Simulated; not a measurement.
**Input and output of a self-consistent single point for NiGePd (P4/nmm, 6 atoms in the cell) (unnamed code)**

Method: PBEsol, PAW files made with PBE (plane waves; the unnamed code).

This input was run:

Unnamed-code input:
```yaml
# NiGePd
crystal:
  lattice:
    - [3.667211, 0.000000, 0.000000]
    - [0.000000, 3.667211, 0.000000]
    - [0.000000, 0.000000, 6.315771]
  atoms:
    - { symbol: Ni, position: [0.500000, 0.500000, 0.000000] }
    - { symbol: Ni, position: [0.000000, 0.000000, 0.000000] }
    - { symbol: Ge, position: [0.500000, 0.000000, 0.244010] }
    - { symbol: Ge, position: [0.000000, 0.500000, 0.755990] }
    - { symbol: Pd, position: [0.500000, 0.000000, 0.639750] }
    - { symbol: Pd, position: [0.000000, 0.500000, 0.360250] }
basis:
  ecutwfc: 30.9 Ry
kpoints:
  mp_grid: { grid: [6, 6, 4] }
hamiltonian:
  xc: pbesol
  pseudopotentials: { paw: { folder: ./paw }, kind: paw }
scf:
  occupations: { method: gaussian, width: 0.0073 Ry }
output:
  forces: true
  eigenvalues: true
  stress: true
```

Output, abridged:

```
WARN dft: RAYON_NUM_THREADS=1 ignored (pool sized by the plan → 1); use --threads N
Pseudopotentials: kind: paw
Pseudopotential: Ni, paw, valence charge 18
Pseudopotential: Ge, paw, valence charge 14
Pseudopotential: Pd, paw, valence charge 18
Crystal: 6 atoms, lattice volume = 84.937 Å³
Basis set: ecut = 420.4159175005146 eV, 1693 PW (Γ), exchange–correlation on 50×50×90 points (8 copies of the dense FFT grid, shifted against one another)
Bands: 60, of which v1, the nominal top of the filled ones, is band 50 counted from 1 (49 counted from 0)
Symmetry: 16 space group operations
Space group: P4/nmm (ITA 129), of the structure as read, at distance tolerance 4.4e-5 Å
k-points: 30 of 144
PAW frozen core: Ni, regenerated for the run's functional, and the local potential with it
PAW frozen core: Ge, regenerated for the run's functional, and the local potential with it
PAW frozen core: Pd, regenerated for the run's functional, and the local potential with it
Initial density: superposition of atomic densities (chi_scale 0.1, normalization cell, long waves kept (reshape's long-wave potential 0.13 eV rms))
Initial wavefunctions: pseudopotential atomic-orbital guess
Eigensolver: davidson
Functional: x = pbesol(κ = 0.804, μ = 0.12345679012345678), c = pbesol(β = 0.046)
SCF iter   1: F=—  HF=-33965.154316 eV  |F-HF|=—  |Δ(HF+E_count)|=         —  Δρ=4.39e-1  dr2=3.19e2  ethr=3.10e-3  ⟨swp⟩=5.7  Hψ=6066  notcnv=0  defer=2
all-band conjugate gradients solve this SCF's bands
preconditioner: auto → Kerker (q_TF=auto, 2.804 Å⁻¹)
SCF iter   2: F=—  HF=-33942.215994 eV  |F-HF|=—  |Δ(HF+E_count)|=    2.29e1  Δρ=1.80e-1  dr2=4.64e1  ethr=3.10e-3  ⟨swp⟩=4.0  Hψ=4639  notcnv=0  defer=100
SCF iter   3: F=—  HF=-33935.043552 eV  |F-HF|=—  |Δ(HF+E_count)|=    7.17e0  Δρ=6.52e-2  dr2=1.48e1  ethr=3.10e-3  ⟨swp⟩=3.0  Hψ=3932  notcnv=0  defer=118
SCF iter   4: F=—  HF=-33933.668191 eV  |F-HF|=—  |Δ(HF+E_count)|=    1.38e0  Δρ=4.84e-2  dr2=2.10e0  ethr=3.10e-3  ⟨swp⟩=2.8  Hψ=2695  notcnv=0  defer=120
SCF iter   5: F=—  HF=-33933.237840 eV  |F-HF|=—  |Δ(HF+E_count)|=   4.30e-1  Δρ=4.85e-2  dr2=1.36e0  ethr=2.10e-3  ⟨swp⟩=3.0  Hψ=2733  notcnv=0  defer=120
SCF iter   6: F=—  HF=-33933.253887 eV  |F-HF|=—  |Δ(HF+E_count)|=   1.60e-2  Δρ=6.23e-3  dr2=6.27e-2  ethr=1.36e-3  ⟨swp⟩=2.1  Hψ=2264  notcnv=0  defer=114
SCF iter   7: F=—  HF=-33933.254417 eV  |F-HF|=—  |Δ(HF+E_count)|=   5.30e-4  Δρ=2.80e-3  dr2=1.19e-2  ethr=6.27e-5  ⟨swp⟩=2.0  Hψ=2956  notcnv=0  defer=114
SCF iter   8: F=—  HF=-33933.248958 eV  |F-HF|=—  |Δ(HF+E_count)|=   5.46e-3  Δρ=8.86e-4  dr2=9.99e-4  ethr=1.19e-5  ⟨swp⟩=2.0  Hψ=2228  notcnv=0  defer=114
SCF iter   9: F=—  HF=-33933.249119 eV  |F-HF|=—  |Δ(HF+E_count)|=   1.61e-4  Δρ=1.10e-3  dr2=1.09e-3  ethr=9.99e-7  ⟨swp⟩=2.0  Hψ=3186  notcnv=0  defer=114
SCF iter  10: F=—  HF=-33933.249046 eV  |F-HF|=—  |Δ(HF+E_count)|=   7.34e-5  Δρ=2.96e-4  dr2=8.29e-5  ethr=9.99e-7  ⟨swp⟩=1.7  Hψ=1802  notcnv=0  defer=114
SCF iter  11: F=—  HF=-33933.249042 eV  |F-HF|=—  |Δ(HF+E_count)|=   3.50e-6  Δρ=5.17e-5  dr2=2.79e-6  ethr=8.29e-8  ⟨swp⟩=1.0  Hψ=1698  notcnv=0  defer=114
SCF iter  12: F=—  HF=-33933.249042 eV  |F-HF|=—  |Δ(HF+E_count)|=   2.13e-7  Δρ=1.64e-5  dr2=2.02e-7  ethr=2.79e-9  ⟨swp⟩=1.4  Hψ=1725  notcnv=0  defer=114
SCF iter  13: F=-33933.249042 eV  HF=-33933.249042 eV  |F-HF|=8.66e-10  |Δ(HF+E_count)|=   1.84e-8  Δρ=1.74e-6  dr2=1.75e-9  ethr=1.00e-10  ⟨swp⟩=10.6  Hψ=8203  notcnv=0
SCF 1 converged in 13 iterations: F = -33933.249042 eV  dr2 = 1.75e-9
SCF converged after 13 iterations
Free energy (F): -33933.249042 eV
Harris-Foulkes:  -33933.249042 eV  (|F-HF|=8.66e-10)
Internal energy: -33933.244629 eV  (E = F + TS)
E sigma→0 (E₀):  -33933.246836 eV
Entropy (-TS):   -0.004413 eV (-0.735 meV/atom)
Fermi energy:    16.666308 eV
--- Per-component energies (eV) ---
  E_band       = -1125.847409
  E_kinetic    = 1765.836439
  E_local      = -14137.191181  (includes V_loc(G=0)·N_el)
  E_nonlocal   = 957.710992
  E_hartree    = 6850.702429
  E_xc         = -642.084744
  E_vxc        = -770.977225  (∫ρ·V_xc dr)
  E_paw        = -14686.532568  (= ΣΔE_a)
  E_vpaw       = -2642.634732  (= ΣTr[D̂ρ^β])
  E_aug_tail   = 0.002033  (compensation charges beyond the density's cutoff)
  E_ewald      = -14044.523533
  E_core_change = 2.835504  (= ΣΔE_core)
  E_smearing   = -0.004413  (= −TS)
  E_closure    = -0.000000  (closes the sum)
  Σ components = -33933.249042   (vs F -33933.249042, Δ=0.00e0)
--- Forces (eV/Å), atoms counted from 1 ---
  atom   1  Ni     0.00000000     0.00000000     0.00000000
  atom   2  Ni     0.00000000     0.00000000     0.00000000
  atom   3  Ge     0.00000000     0.00000000    -0.00593391
  atom   4  Ge     0.00000000     0.00000000     0.00593391
  atom   5  Pd     0.00000000     0.00000000     0.01540906
  atom   6  Pd     0.00000000     0.00000000    -0.01540906
  max |Σ_I F_I| component: 0.00e0 eV/Å
--- Stress (GPa, compression-positive) ---
       -9.878587       0.000000       0.000000
        0.000000      -9.878587       0.000000
        0.000000       0.000000     -10.661178
  P = ⅓ Tr σ = -10.1395 GPa (-101.395 kbar)
  The stress holds the Pulay correction. Without it, at fixed plane waves, as pw.x and ABINIT print it: P = -10.2007 GPa
--- Band table (eV; the first three rows and the last of 30) ---
  k-point 0: bands = ["-86.3953", "-86.3816", "-68.1793", "-68.1736", "-46.9829", "-46.9829", "-46.9656", "-46.9510", "-46.9134", "-46.9134", "-33.9996", "-33.9739", "-33.9211", "-33.9211", "-33.8919", "-33.8919", "-8.1760", "-8.1715", "-8.1616", [...]
  k-point 1: bands = ["-86.3953", "-86.3816", "-68.1793", "-68.1736", "-46.9829", "-46.9829", "-46.9656", "-46.9510", "-46.9134", "-46.9134", "-33.9995", "-33.9740", "-33.9211", "-33.9211", "-33.8919", "-33.8919", "-8.1756", "-8.1719", "-8.1612", [...]
  k-point 2: bands = ["-86.3953", "-86.3816", "-68.1793", "-68.1736", "-46.9829", "-46.9829", "-46.9656", "-46.9510", "-46.9134", "-46.9134", "-33.9994", "-33.9741", "-33.9211", "-33.9211", "-33.8919", "-33.8919", "-8.1750", "-8.1725", "-8.1606", [...]
  k-point 29: bands = ["-86.3884", "-86.3884", "-68.1760", "-68.1760", "-46.9909", "-46.9909", "-46.9582", "-46.9582", "-46.9071", "-46.9071", "-33.9857", "-33.9857", "-33.9318", "-33.9318", "-33.8943", "-33.8943", "-8.1668", "-8.1668", "-8.1538", [...]
```

The run converged in 13 iterations.

The starting cell comes from a database of computed structures (which also holds hypothetical and non-ambient phases and stackings), without a prior relaxation at this level. Its lattice was rescaled by a random factor within 2.5 % of one. Spin polarisation is off. With a pressure of about -10 GPa the cell is away from its equilibrium volume at this level. The unnamed code's pressure includes its estimate of the finite-basis (Pulay) stress.
